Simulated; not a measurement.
Structure of partly ordered Ti27O56 on rock-salt TiN (001) (periodic cell): The frame is taken from a snapshot of dynamics held at 1170 K (mean kinetic temperature of the stretch 1221 K), run with the CHGNet potential and a short-range wall. O and N atoms were pushed apart under 1.9 Å during the dynamics, to hinder bonds among them. The film was packed at a set density and make-up, and crystal atoms are held in the hot stages. The stretch lasted under a few ps.

```yaml
crystal:
  lattice:
    - [9.00904, 0.00000, 0.00000]
    - [0.00000, 9.00904, 0.00000]
    - [0.00000, 0.00000, 21.27429]
  atoms:
    - { symbol: N, position: [0.02403, 0.96551, 0.02470] }
    - { symbol: N, position: [0.01124, 0.31122, 0.02534] }
    - { symbol: N, position: [0.01496, 0.64454, 0.02230] }
    - { symbol: N, position: [0.35609, 0.00434, 0.01402] }
    - { symbol: N, position: [0.33565, 0.30556, 0.02877] }
    - { symbol: N, position: [0.34909, 0.61969, 0.01808] }
    - { symbol: N, position: [0.68038, 0.98231, 0.01114] }
    - { symbol: N, position: [0.66937, 0.32962, 0.01295] }
    - { symbol: N, position: [0.68375, 0.65750, 0.02315] }
    - { symbol: N, position: [0.17942, 0.13753, 0.12507] }
    - { symbol: N, position: [0.18135, 0.48591, 0.12589] }
    - { symbol: N, position: [0.16013, 0.81999, 0.11771] }
    - { symbol: N, position: [0.53436, 0.14980, 0.11592] }
    - { symbol: N, position: [0.50853, 0.48905, 0.11887] }
    - { symbol: N, position: [0.50799, 0.80746, 0.10877] }
    - { symbol: N, position: [0.83986, 0.13343, 0.12030] }
    - { symbol: N, position: [0.83923, 0.49442, 0.11329] }
    - { symbol: N, position: [0.83533, 0.79871, 0.10859] }
    - { symbol: N, position: [0.97979, 0.97588, 0.22586] }
    - { symbol: N, position: [0.00332, 0.32371, 0.21667] }
    - { symbol: N, position: [0.00500, 0.65055, 0.21594] }
    - { symbol: N, position: [0.33499, 0.00251, 0.21672] }
    - { symbol: N, position: [0.34514, 0.33425, 0.21556] }
    - { symbol: N, position: [0.33847, 0.64611, 0.23144] }
    - { symbol: N, position: [0.67527, 0.98571, 0.21349] }
    - { symbol: N, position: [0.67036, 0.31816, 0.21275] }
    - { symbol: N, position: [0.64603, 0.66194, 0.21306] }
    - { symbol: N, position: [0.16569, 0.17407, 0.31685] }
    - { symbol: N, position: [0.16015, 0.48618, 0.32404] }
    - { symbol: N, position: [0.16191, 0.82830, 0.31318] }
    - { symbol: N, position: [0.50116, 0.16315, 0.31151] }
    - { symbol: N, position: [0.50353, 0.49725, 0.30872] }
    - { symbol: N, position: [0.49147, 0.83136, 0.31322] }
    - { symbol: N, position: [0.81435, 0.16437, 0.31987] }
    - { symbol: N, position: [0.82904, 0.49259, 0.32134] }
    - { symbol: N, position: [0.85612, 0.82180, 0.32286] }
    - { symbol: Ti, position: [0.16084, 0.14391, 0.01995] }
    - { symbol: Ti, position: [0.18117, 0.47093, 0.01632] }
    - { symbol: Ti, position: [0.19054, 0.82956, 0.01878] }
    - { symbol: Ti, position: [0.52068, 0.13967, 0.00994] }
    - { symbol: Ti, position: [0.51204, 0.50992, 0.00283] }
    - { symbol: Ti, position: [0.52469, 0.78790, 0.99701] }
    - { symbol: Ti, position: [0.84213, 0.14987, 0.02072] }
    - { symbol: Ti, position: [0.82779, 0.47280, 0.00598] }
    - { symbol: Ti, position: [0.86168, 0.80927, 0.00044] }
    - { symbol: Ti, position: [0.99782, 0.95978, 0.11895] }
    - { symbol: Ti, position: [0.00160, 0.28524, 0.11843] }
    - { symbol: Ti, position: [0.00826, 0.65664, 0.12346] }
    - { symbol: Ti, position: [0.35436, 0.98556, 0.10730] }
    - { symbol: Ti, position: [0.35430, 0.32602, 0.12104] }
    - { symbol: Ti, position: [0.34523, 0.65716, 0.11858] }
    - { symbol: Ti, position: [0.69488, 0.95953, 0.10674] }
    - { symbol: Ti, position: [0.69274, 0.32653, 0.12066] }
    - { symbol: Ti, position: [0.67045, 0.63517, 0.11784] }
    - { symbol: Ti, position: [0.14808, 0.13083, 0.21237] }
    - { symbol: Ti, position: [0.16732, 0.47772, 0.21498] }
    - { symbol: Ti, position: [0.16827, 0.82477, 0.22310] }
    - { symbol: Ti, position: [0.52002, 0.14613, 0.21381] }
    - { symbol: Ti, position: [0.50629, 0.49928, 0.21657] }
    - { symbol: Ti, position: [0.48053, 0.83066, 0.21288] }
    - { symbol: Ti, position: [0.83862, 0.14786, 0.22748] }
    - { symbol: Ti, position: [0.84252, 0.50797, 0.22479] }
    - { symbol: Ti, position: [0.82871, 0.82462, 0.21585] }
    - { symbol: Ti, position: [0.00809, 0.98321, 0.32786] }
    - { symbol: Ti, position: [0.99952, 0.30783, 0.32211] }
    - { symbol: Ti, position: [0.00077, 0.63382, 0.31825] }
    - { symbol: Ti, position: [0.33376, 0.97843, 0.31169] }
    - { symbol: Ti, position: [0.35139, 0.31780, 0.30861] }
    - { symbol: Ti, position: [0.33790, 0.63559, 0.32173] }
    - { symbol: Ti, position: [0.68595, 0.98011, 0.31557] }
    - { symbol: Ti, position: [0.65872, 0.31846, 0.32113] }
    - { symbol: Ti, position: [0.66764, 0.67456, 0.31741] }
    - { symbol: Ti, position: [0.62487, 0.90761, 0.74261] }
    - { symbol: Ti, position: [0.84461, 0.82533, 0.41752] }
    - { symbol: Ti, position: [0.33824, 0.96625, 0.89846] }
    - { symbol: Ti, position: [0.33291, 0.98956, 0.54027] }
    - { symbol: Ti, position: [0.12427, 0.23546, 0.59684] }
    - { symbol: Ti, position: [0.02152, 0.21076, 0.74511] }
    - { symbol: Ti, position: [0.25809, 0.79937, 0.66330] }
    - { symbol: Ti, position: [0.02902, 0.52893, 0.71132] }
    - { symbol: Ti, position: [0.33172, 0.64240, 0.50887] }
    - { symbol: Ti, position: [0.65870, 0.99879, 0.51028] }
    - { symbol: Ti, position: [0.32645, 0.14378, 0.76372] }
    - { symbol: Ti, position: [0.46175, 0.44846, 0.61539] }
    - { symbol: Ti, position: [0.29107, 0.66244, 0.91704] }
    - { symbol: Ti, position: [0.77952, 0.56584, 0.60891] }
    - { symbol: Ti, position: [0.42906, 0.60359, 0.76060] }
    - { symbol: Ti, position: [0.84244, 0.34065, 0.47243] }
    - { symbol: Ti, position: [0.62347, 0.28578, 0.75799] }
    - { symbol: Ti, position: [0.49536, 0.31481, 0.45923] }
    - { symbol: Ti, position: [0.17007, 0.14516, 0.42394] }
    - { symbol: Ti, position: [0.91224, 0.86643, 0.62977] }
    - { symbol: Ti, position: [0.81333, 0.20616, 0.62175] }
    - { symbol: Ti, position: [0.78465, 0.66890, 0.82973] }
    - { symbol: Ti, position: [0.02155, 0.65266, 0.50701] }
    - { symbol: Ti, position: [0.50167, 0.84345, 0.41429] }
    - { symbol: Ti, position: [0.67371, 0.32584, 0.90476] }
    - { symbol: Ti, position: [0.84625, 0.02601, 0.86457] }
    - { symbol: Ti, position: [0.30666, 0.30944, 0.89422] }
    - { symbol: O, position: [0.18738, 0.15688, 0.92151] }
    - { symbol: O, position: [0.09105, 0.37975, 0.77613] }
    - { symbol: O, position: [0.36162, 0.69938, 0.41508] }
    - { symbol: O, position: [0.99981, 0.68546, 0.59113] }
    - { symbol: O, position: [0.66197, 0.37412, 0.40730] }
    - { symbol: O, position: [0.46118, 0.43752, 0.51995] }
    - { symbol: O, position: [0.30954, 0.96708, 0.61802] }
    - { symbol: O, position: [0.14889, 0.15509, 0.50779] }
    - { symbol: O, position: [0.32017, 0.97515, 0.80775] }
    - { symbol: O, position: [0.02223, 0.37258, 0.64281] }
    - { symbol: O, position: [0.51137, 0.09498, 0.73794] }
    - { symbol: O, position: [0.48592, 0.87630, 0.50760] }
    - { symbol: O, position: [0.59882, 0.64104, 0.60568] }
    - { symbol: O, position: [0.84705, 0.17117, 0.92812] }
    - { symbol: O, position: [0.68034, 0.38349, 0.61300] }
    - { symbol: O, position: [0.49200, 0.42013, 0.71139] }
    - { symbol: O, position: [0.63867, 0.68766, 0.76182] }
    - { symbol: O, position: [0.80695, 0.24463, 0.72049] }
    - { symbol: O, position: [0.17781, 0.81762, 0.91796] }
    - { symbol: O, position: [0.47911, 0.44730, 0.92066] }
    - { symbol: O, position: [0.92653, 0.25056, 0.55073] }
    - { symbol: O, position: [0.26211, 0.61495, 0.71097] }
    - { symbol: O, position: [0.68226, 0.06378, 0.59433] }
    - { symbol: O, position: [0.38159, 0.31653, 0.81180] }
    - { symbol: O, position: [0.18529, 0.81850, 0.51892] }
    - { symbol: O, position: [0.66205, 0.43644, 0.81640] }
    - { symbol: O, position: [0.68565, 0.17662, 0.84930] }
    - { symbol: O, position: [0.45163, 0.14263, 0.50328] }
    - { symbol: O, position: [0.03510, 0.77714, 0.68306] }
    - { symbol: O, position: [0.17694, 0.13786, 0.70752] }
    - { symbol: O, position: [0.20255, 0.47287, 0.92905] }
    - { symbol: O, position: [0.81781, 0.82873, 0.90695] }
    - { symbol: O, position: [0.80147, 0.51173, 0.91311] }
    - { symbol: O, position: [0.86121, 0.51102, 0.52256] }
    - { symbol: O, position: [0.98512, 0.30620, 0.41547] }
    - { symbol: O, position: [0.01008, 0.08323, 0.63415] }
    - { symbol: O, position: [0.42206, 0.81324, 0.71764] }
    - { symbol: O, position: [0.95134, 0.61249, 0.78758] }
    - { symbol: O, position: [0.68790, 0.19231, 0.47887] }
    - { symbol: O, position: [0.31027, 0.30244, 0.40098] }
    - { symbol: O, position: [0.30192, 0.31473, 0.61320] }
    - { symbol: O, position: [0.64574, 0.69829, 0.41498] }
    - { symbol: O, position: [0.76692, 0.88440, 0.67132] }
    - { symbol: O, position: [0.30295, 0.62820, 0.83371] }
    - { symbol: O, position: [0.46607, 0.14223, 0.91198] }
    - { symbol: O, position: [0.66754, 0.97431, 0.40441] }
    - { symbol: O, position: [0.33414, 0.99574, 0.40495] }
    - { symbol: O, position: [0.33067, 0.66187, 0.60241] }
    - { symbol: O, position: [0.83484, 0.85571, 0.50055] }
    - { symbol: O, position: [0.45015, 0.79837, 0.91689] }
    - { symbol: O, position: [0.99705, 0.05547, 0.80994] }
    - { symbol: O, position: [0.81641, 0.54796, 0.69007] }
    - { symbol: O, position: [0.03494, 0.98971, 0.40739] }
    - { symbol: O, position: [0.77955, 0.89484, 0.79765] }
    - { symbol: O, position: [0.98905, 0.66396, 0.42104] }
    - { symbol: O, position: [0.18793, 0.52049, 0.50916] }
```

Method: PBE, scalar-relativistic without spin-orbit coupling (plane waves to 420 eV, PAW). Sampling: a 2×2×1 Γ-centred mesh; Fermi-Dirac width 0.1 eV; no spin polarisation.

Q: What static pressure (without the ions' kinetic part) does the frame have on this sampling and cutoff?

A: 23.8 kbar

Q: List the forces that the calculation returns.

A: 
| atom | Fx | Fy | Fz |
|---|---|---|---|
| N1 | -1.81 | 1.22 | -1.76 |
| N2 | -0.50 | 0.31 | -0.94 |
| N3 | -0.02 | 0.46 | -0.94 |
| N4 | -1.54 | -2.75 | -0.81 |
| N5 | -0.06 | 0.60 | -1.26 |
| N6 | -2.16 | 4.43 | -0.29 |
| N7 | 0.23 | -0.49 | 0.33 |
| N8 | 0.34 | -1.41 | -0.69 |
| N9 | -0.11 | -1.47 | -2.29 |
| N10 | -0.53 | 0.62 | -3.28 |
| N11 | -0.22 | -0.39 | -2.25 |
| N12 | 2.78 | -0.87 | 0.14 |
| N13 | -1.84 | -0.14 | -0.92 |
| N14 | -0.05 | -0.93 | -1.01 |
| N15 | 0.16 | 1.29 | 0.35 |
| N16 | 0.03 | 0.60 | -0.73 |
| N17 | 0.79 | -1.62 | 0.64 |
| N18 | 1.13 | 0.80 | 1.07 |
| N19 | 2.72 | 0.88 | -1.43 |
| N20 | -0.50 | -0.67 | 0.93 |
| N21 | 0.42 | 0.49 | 1.97 |
| N22 | -0.17 | -1.17 | -0.56 |
| N23 | -0.42 | -1.66 | 0.11 |
| N24 | -1.06 | 1.32 | -3.21 |
| N25 | -0.95 | -0.41 | 0.41 |
| N26 | 0.60 | 0.60 | 1.73 |
| N27 | 2.92 | 0.28 | 1.21 |
| N28 | -0.09 | -2.40 | -0.48 |
| N29 | 0.87 | 0.13 | -1.32 |
| N30 | 0.93 | -0.72 | 0.44 |
| N31 | 0.60 | -0.85 | -0.29 |
| N32 | -0.07 | -1.04 | 1.84 |
| N33 | 1.26 | -0.82 | 0.48 |
| N34 | 2.04 | -1.11 | -0.21 |
| N35 | 0.53 | 0.12 | -1.54 |
| N36 | -1.84 | -0.39 | -0.88 |
| Ti37 | 1.18 | 0.79 | -0.09 |
| Ti38 | -1.63 | -0.29 | 2.22 |
| Ti39 | -1.22 | -1.28 | 1.09 |
| Ti40 | -0.34 | 0.91 | 0.81 |
| Ti41 | 2.36 | -4.66 | 1.53 |
| Ti42 | -0.07 | 2.97 | 3.73 |
| Ti43 | 0.61 | -0.26 | -1.30 |
| Ti44 | 2.29 | 1.93 | -0.09 |
| Ti45 | -0.08 | -0.40 | 0.17 |
| Ti46 | 0.53 | 1.82 | 0.05 |
| Ti47 | 0.42 | 2.18 | 1.16 |
| Ti48 | -0.57 | -1.39 | -2.29 |
| Ti49 | -0.08 | 0.12 | 2.42 |
| Ti50 | -0.26 | -0.25 | -0.72 |
| Ti51 | -0.91 | -0.28 | 0.01 |
| Ti52 | -2.72 | 1.74 | 1.12 |
| Ti53 | -1.64 | -1.16 | -0.76 |
| Ti54 | 0.08 | 1.76 | 0.05 |
| Ti55 | 0.84 | 1.25 | 2.61 |
| Ti56 | -0.09 | 0.37 | 1.48 |
| Ti57 | -0.32 | -1.26 | -1.78 |
| Ti58 | -0.53 | 0.33 | -0.49 |
| Ti59 | -0.05 | -0.58 | 0.03 |
| Ti60 | 1.96 | -0.94 | 0.41 |
| Ti61 | -0.26 | 1.26 | -2.85 |
| Ti62 | -1.56 | -2.50 | -1.39 |
| Ti63 | -0.11 | -1.37 | 1.03 |
| Ti64 | -0.14 | 0.34 | -4.04 |
| Ti65 | -0.39 | 2.14 | -0.56 |
| Ti66 | 0.32 | 1.16 | 0.82 |
| Ti67 | -0.44 | 1.90 | 1.71 |
| Ti68 | -1.85 | 0.60 | 1.64 |
| Ti69 | -1.08 | 0.75 | 1.17 |
| Ti70 | -1.86 | 1.72 | -0.43 |
| Ti71 | 0.81 | 1.58 | -0.05 |
| Ti72 | -0.32 | -1.56 | -0.22 |
| Ti73 | 0.14 | -2.22 | -1.43 |
| Ti74 | -0.78 | -1.16 | -0.89 |
| Ti75 | -1.07 | 3.11 | -0.39 |
| Ti76 | -2.24 | 0.42 | -4.47 |
| Ti77 | -0.71 | -0.37 | -1.04 |
| Ti78 | -3.34 | -0.52 | 1.38 |
| Ti79 | 0.22 | -2.86 | 0.37 |
| Ti80 | -0.67 | 1.69 | 0.94 |
| Ti81 | 0.73 | 1.87 | 0.75 |
| Ti82 | 0.66 | 2.04 | 0.06 |
| Ti83 | 1.02 | 0.15 | 1.28 |
| Ti84 | 1.01 | 1.50 | 0.37 |
| Ti85 | 0.82 | -3.26 | -1.71 |
| Ti86 | -0.77 | -0.35 | -0.73 |
| Ti87 | -0.92 | 0.35 | 0.08 |
| Ti88 | -0.74 | -0.67 | 0.22 |
| Ti89 | 0.37 | 2.21 | 1.74 |
| Ti90 | -0.19 | -2.42 | -1.83 |
| Ti91 | 1.83 | 0.69 | -0.46 |
| Ti92 | 6.52 | 1.36 | -3.39 |
| Ti93 | -0.39 | 0.77 | -0.44 |
| Ti94 | 1.40 | -1.14 | -0.57 |
| Ti95 | 1.21 | 0.23 | 0.41 |
| Ti96 | -1.64 | 0.66 | -0.99 |
| Ti97 | 0.65 | 1.49 | -0.39 |
| Ti98 | 0.09 | 0.41 | 0.47 |
| Ti99 | 1.38 | -0.56 | 0.59 |
| O100 | 0.10 | -0.42 | -0.15 |
| O101 | -0.56 | -0.53 | -1.07 |
| O102 | -1.42 | -2.43 | 0.91 |
| O103 | -3.08 | -0.32 | -0.65 |
| O104 | -0.13 | 0.43 | 0.74 |
| O105 | 0.05 | 2.27 | 0.97 |
| O106 | 0.10 | 1.13 | 2.32 |
| O107 | 1.80 | -0.93 | 1.37 |
| O108 | -0.36 | 0.29 | 2.44 |
| O109 | -0.38 | 0.98 | 1.98 |
| O110 | 2.17 | 0.32 | -0.82 |
| O111 | 0.85 | -2.27 | -0.25 |
| O112 | 0.56 | -0.32 | -0.12 |
| O113 | 0.54 | 0.10 | 1.00 |
| O114 | -0.56 | -2.57 | -0.42 |
| O115 | 0.30 | 0.15 | -0.57 |
| O116 | -1.15 | 0.63 | 1.31 |
| O117 | 0.05 | -0.96 | -0.74 |
| O118 | -1.33 | 2.39 | 0.82 |
| O119 | 0.64 | -0.36 | -0.31 |
| O120 | -1.46 | 0.15 | -1.10 |
| O121 | -1.90 | -1.80 | 0.39 |
| O122 | 0.72 | 0.22 | -0.64 |
| O123 | -0.97 | -1.42 | 0.06 |
| O124 | 1.09 | -0.57 | -0.84 |
| O125 | -0.01 | -0.18 | 0.02 |
| O126 | 0.09 | -1.78 | -3.75 |
| O127 | -0.76 | -0.55 | 1.10 |
| O128 | 2.36 | 0.95 | 2.42 |
| O129 | 2.30 | -0.39 | -0.19 |
| O130 | -1.39 | -0.99 | -0.66 |
| O131 | 0.66 | -0.13 | 0.53 |
| O132 | -0.33 | -0.84 | 0.92 |
| O133 | -0.31 | 0.35 | -1.15 |
| O134 | 0.58 | -0.53 | 0.30 |
| O135 | -2.87 | -2.13 | -0.23 |
| O136 | 1.06 | 0.24 | 0.41 |
| O137 | -1.59 | 1.05 | 1.38 |
| O138 | 1.59 | 0.44 | 0.78 |
| O139 | 1.80 | 0.14 | 2.16 |
| O140 | 1.61 | 0.50 | 0.05 |
| O141 | 2.46 | -0.43 | -0.66 |
| O142 | -5.69 | 0.14 | 4.22 |
| O143 | 1.89 | -0.19 | -1.56 |
| O144 | -0.24 | 0.40 | 1.02 |
| O145 | 1.04 | 0.52 | 1.86 |
| O146 | -0.39 | 0.57 | 0.08 |
| O147 | 0.13 | -0.55 | -0.63 |
| O148 | -0.46 | 0.84 | 2.52 |
| O149 | 2.24 | 0.75 | -1.68 |
| O150 | 0.33 | 2.07 | -0.46 |
| O151 | 2.33 | 0.20 | 0.36 |
| O152 | -1.36 | -0.56 | 3.26 |
| O153 | -1.55 | -0.05 | -0.15 |
| O154 | -0.93 | 0.80 | -0.96 |
| O155 | -2.09 | -0.54 | -0.58 |
(forces in eV/Å)
